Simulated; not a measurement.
## KF (Pm-3m, No. 221, 2 atoms in the cell; start mp-8454; a measured phase of this formula has another space group): smallest direct gap on the k points sampled by level of theory

No measured value is used here.

```tsv
level (code)	value (eV)
LDA	6.52
PBEsol	6.69
r²SCAN	(withheld)
HSE06	8.97
PBE0	9.73
r²SCAN0	(withheld)
G0W0@PBEsol	10.82
```

**Question.** Fill in the missing entries.

**Answer.** 
- r²SCAN, value (eV): 7.78
- r²SCAN0, value (eV): 10.31

Computed values are for a static lattice.  G0W0@PBEsol: a quasiparticle level at a band edge is in doubt. Values are at the PBEsol cell. Cutoffs and k meshes differ between the levels. The program's density-functional and Hartree–Fock values are scalar-relativistic unless marked +SOC, with PAW data made under PBE.

A start named mp-… is a Materials Project structure, which need not be a measured phase.
